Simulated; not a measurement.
Consider AlN in the zinc blende structure (space group F-43m, No. 216; a = 4.378 Å).

The other end (x = 1) is GaN in the zinc blende structure (space group F-43m, No. 216): 11.38 Å³/atom, gap 1.70 eV; this end may not be an ambient phase.

Level of theory: plane-wave PAW DFT at the PBEsol level (unnamed code 420 eV), no spin-orbit coupling.

Ga replaces a fraction x of Al; each row is one arrangement (x, atoms in the cell, starting space group or random), fully relaxed.

One change was made to it. Results:

| quantity | base | after |
|---|---|---|
| gap character (in this cell's own zone, which can be folded) | – | direct at Γ |
| mean first-shell distances | – | Al–N 1.895 Å (end compound 1.896 Å), Ga–N 1.949 Å (end compound 1.948 Å) |
| band gap | 3.19 eV | 2.77 eV |
| volume per atom | 10.49 Å³ | 10.92 Å³ |

### Question
What was done to the base?
(A) x(Ga) = 0.25, 8 atoms, R3m
(B) x(Ga) = 0.5, 8 atoms, Cm
(C) x(Ga) = 0.333, 6 atoms, Imm2

### Answer
B, x(Ga) = 0.5, 8 atoms, Cm. For comparison, the band gap in the other runs: x(Ga) = 0.333, 6 atoms, Imm2 gives 3.18 eV; x(Ga) = 0.25, 8 atoms, R3m gives 2.89 eV.

These are small ordered cells, not random alloys; other orderings at the same x differ. Whether these cells are dynamically stable was not tested. This is not the structure that AlN has at room temperature and ambient pressure. This is not the structure that GaN has at room temperature and ambient pressure. Labels are those of the standard path for the cell's own space group.
